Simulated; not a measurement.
(SrTiO3)4/(SrZrO3)4 cubic perovskite (001) superlattice on SrTiO3 +2.0% (SrZrO3 held in this type, which need not be the stable form; untilted and non-polar, as the cell's symmetry holds it, where a distortion can lie lower), space group P4/mmm.

The geometry comes from a PBE relaxation.

```xyz
40
Lattice="4.0152 0.0000 0.0000 0.0000 4.0152 0.0000 0.0000 0.0000 32.5875" Properties=species:S:1:pos:R:3 pbc="T T T"
Sr     0.0000     0.0000     0.0195
O      2.0076     2.0076    -0.0201
Ti     2.0076     2.0076     1.9071
O      2.0076     0.0000     1.9133
O      0.0000     2.0076     1.9133
Sr     0.0000     0.0000     3.8795
O      2.0076     2.0076     3.8661
Ti     2.0076     2.0076     5.8089
O      2.0076     0.0000     5.8104
O      0.0000     2.0076     5.8104
Sr     0.0000     0.0000     7.7565
O      2.0076     2.0076     7.7565
Ti     2.0076     2.0076     9.7042
O      2.0076     0.0000     9.7026
O      0.0000     2.0076     9.7026
Sr     0.0000     0.0000    11.6336
O      2.0076     2.0076    11.6470
Ti     2.0076     2.0076    13.6060
O      2.0076     0.0000    13.5998
O      0.0000     2.0076    13.5998
Sr     0.0000     0.0000    15.4935
O      2.0076     2.0076    15.5331
Zr     2.0076     2.0076    17.6789
O      2.0076     0.0000    17.6749
O      0.0000     2.0076    17.6749
Sr     0.0000     0.0000    19.7849
O      2.0076     2.0076    19.7945
Zr     2.0076     2.0076    21.9241
O      2.0076     0.0000    21.9231
O      0.0000     2.0076    21.9231
Sr     0.0000     0.0000    24.0503
O      2.0076     2.0076    24.0503
Zr     2.0076     2.0076    26.1764
O      2.0076     0.0000    26.1774
O      0.0000     2.0076    26.1774
Sr     0.0000     0.0000    28.3156
O      2.0076     2.0076    28.3060
Zr     2.0076     2.0076    30.4216
O      2.0076     0.0000    30.4256
O      0.0000     2.0076    30.4256
```

Calculation: HSE06 (plane waves to 420 eV, PAW). No spin–orbit coupling; the runs are not spin-polarised. Its k-point mesh 4×4×1, Fermi–Dirac width 0.01 eV. HSE06 ran on meshes of its own (4×4×1); its edges and gaps are taken over the mesh and over extra points off it, mostly where PBE has its edges.

Task: List the levels next to the gap at (0.500, 0.500, 0.000) of this cell's own (folded) zone, from the top of the valence band (the table ends after a fixed count of bands, which can cut a degenerate set).

Result: 
```csv
band,E − E_v (eV)
v4,-0.031
v3,-0.001
v2,-0.001
v1,0.000
c1,5.181
c2,5.181
c3,5.361
c4,5.361
```
